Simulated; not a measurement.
Take Ge2Sb2Te5 in the Petrov stacking (Ge layers next to the van der Waals gap, Sb layers inside the block; space group P-3m1, No. 164; a = 4.2141 Å, c = 17.6903 Å) as the base.

The values are results of plane-wave PAW DFT at the r2SCAN+rVV10 level (unnamed code 500 eV), no spin-orbit coupling, earlier PAW set, not measurements.

For the base:

The c/a ratio is 4.198, the volume per atom comes out as 30.23 Å³ and the band gap is zero.

Modification: a hydrostatic pressure of 0.7 GPa.

Problem. Predict the new c/a ratio, volume per atom and band gap.

Solution. The c/a ratio drops by 0.044 (4.198 → 4.154); the volume per atom decreases by 0.63 Å³ to 29.60 Å³; the band gap stays zero.

Spin-orbit coupling, missing from the scalar runs, can matter with Sb and Te. Load acts through the strain it causes; cell and atoms are relaxed under it. No phonon test of stability was made. All final runs are without spin polarisation. A zero or small gap of Ge2Sb2Te5 can come from the functional's error or from this stacking, and needn't hold for the Kooi–De Hosson stacking, which has Sb next to the van der Waals gap.
